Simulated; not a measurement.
Some atoms of an NVE trajectory of TiN (rock salt; ideal stoichiometry), cell Ti32N32, begun in the crystal structure [in the run: it stayed crystalline; mean temperature 2390 K (target 2400 K); density 4.92 g/cm³, volume +10 % from the start crystal's; mean pressure -0.9 GPa against a target of 0]; time step 1.0 fs, velocity Verlet. The numbers are results of PBE (plane waves, PAW), not measurements. On the run's last frame a denser k-mesh moved the forces by 0.061 eV/Å rms, the static pressure by -0.05 GPa and the free energy by 1 meV/atom, which is about how far such values are converged.

```
atom  mass (u)                 x y z (Å)                       v (Å/fs)                 F (eV/Å)
----  --------  ------------------------  -----------------------------  -----------------------
N1      14.007  2.46285 -0.37467 0.53947  -0.003414 -0.000898 -0.012442   1.3550 -0.3272 -0.1262
Ti6     47.867   0.59169 2.07789 2.76970   -0.004626 0.003666 -0.005895   -1.5669 -5.2051 0.1388
Ti7     47.867  2.59860 -0.19142 2.87027  -0.006437 -0.015215 -0.009313  -0.0942 -2.0143 -0.5466
N25     14.007   2.79099 4.11749 4.58907   -0.023353 0.010465 -0.000302   -1.0509 -1.6803 2.0854
N41     14.007  7.19546 -0.57785 5.18947   0.007296 -0.014738 -0.000982   -1.1010 1.5249 -3.9188
N42     14.007   6.94367 2.01031 7.15722   0.003684 -0.010696 -0.003986   0.6410 -2.4351 -0.3651
Ti46    47.867   4.84674 1.65745 7.01835  -0.004605 -0.011900 -0.001530     0.6814 1.4285 0.8821
Ti63    47.867   7.04458 4.06337 7.13744     0.003346 0.003431 0.004561   -1.1207 -1.0186 1.2730
```

### Question
Give their positions one step later.

### Answer
x' = x + vΔt + FΔt²/(2m), with 1 eV/(Å·u) = 0.0096485 Å/fs².
```json
[
 {"atom": "N1", "x' y' z' (Å)": "2.45990 -0.37568 0.52698"},
 {"atom": "Ti6", "x' y' z' (Å)": "0.58690 2.08103 2.76382"},
 {"atom": "Ti7", "x' y' z' (Å)": "2.59215 -0.20684 2.86091"},
 {"atom": "N25", "x' y' z' (Å)": "2.76728 4.12737 4.58948"},
 {"atom": "N41", "x' y' z' (Å)": "7.20238 -0.59206 5.18714"},
 {"atom": "N42", "x' y' z' (Å)": "6.94757 1.99877 7.15311"},
 {"atom": "Ti46", "x' y' z' (Å)": "4.84221 1.64569 7.01691"},
 {"atom": "Ti63", "x' y' z' (Å)": "7.04781 4.06670 7.14213"}
]
```
